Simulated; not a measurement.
The starting structures come from a database of crystals and need not be the phases stable at ambient conditions.

 Where the default PAW files enter, the runs use the earlier of the program's two default sets.

Crystal: WS2 (R3m, not sure to be the ambient phase, 3 atoms a cell, 17.4 Å³ an atom, 2 GPa at this level); both levels run on this one cell.

Complex bands along the normal of (001) by the program (plane waves, PAW, no spin-orbit coupling). r2SCAN gives a gap of 1.03 eV and a slowest mid-gap decay of 0.210 1/Å.

Question: What does PBE give on the same cell, and what does that do to the current through 2 nm?

Answer: Gap 0.92 eV, κ = 0.201 1/Å. The mid-gap transmission through 2 nm changes by exp(2 × 20 × (0.210 − 0.201)) = a factor of 1.4 against r2SCAN.

The program is a first-principles code.
